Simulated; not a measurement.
## Step by step: surface energy of the Rh(111) slab, the mean of its two faces

Subject: the surface energy of the Rh(111) slab, the mean of its two faces. Reaction: 6 Rh (fcc) → cell A.

A: a slab of Rh (fcc, Fm-3m) cut along (111), 6 atoms, hexagonal cell of 2.71 Å (6.4 Å²), symmetry P-3m1, 11.0 Å thick under 16 Å of vacuum, in-plane vectors held at the crystal's; planes from bottom to top: Rh × 6; all atoms within 0.5 Å of the crystal's sites, so no reconstruction; spin state with PBE: run without spin.

Setting: static, neutral cells (PAW) whose structures rest at the PBE level. The program runs with its default PAW set. Other levels take these structures. The lattices are those relaxed with PBE, so at other levels the solids can be strained, which adds to the spread.

Total energies of the cells in eV, at zero smearing width. They compare only within one column; the weights balance every element.

```
cell             atoms  weight     r2SCAN+D4        PBEsol
---------------  -----  ------  ------------  ------------
A: Rh(111) slab      6      +1  -38491.18003  -38030.41394
Rh (fcc)             1      −6   -6415.54163   -6338.72524
```

r2SCAN+D4: (-38491.18003) − 6 × (-6415.54163) = 2.0698 eV; dividing by 2 × 6.358 Å² and converting at 16.022 J/m² per eV/Å² gives 2.61 J/m².

PBEsol: (-38030.41394) − 6 × (-6338.72524) = 1.9375 eV; dividing by 2 × 6.358 Å² and converting at 16.022 J/m² per eV/Å² gives 2.44 J/m².
